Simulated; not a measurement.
**TlBr, response to strain**

Start from TlBr in the CsCl type structure (space group Pm-3m, No. 221; a = 4.0532 Å). Axes: x, y, z lie along the cube axes.

Strains are applied to the cell and any free atomic positions relax; under biaxial strain the out-of-plane vector relaxes too.

Method: DFT with PBE, PAW potentials and a 420 eV plane-wave cutoff, no spin-orbit coupling.

Candidates:
(a) biaxial strain −0.83 %, plane normal [111], relaxed out of plane
(b) biaxial strain +0.42 %, plane normal [111], relaxed out of plane
(c) biaxial strain −0.42 %, plane normal [111], relaxed out of plane

Question: Order them by out-of-plane strain, highest first.

Answer: (a) biaxial strain −0.83 %, plane normal [111], relaxed out of plane (+1.05 %), (c) biaxial strain −0.42 %, plane normal [111], relaxed out of plane (+0.50 %), (b) biaxial strain +0.42 %, plane normal [111], relaxed out of plane (-0.52 %)

No phonon test of stability was made.
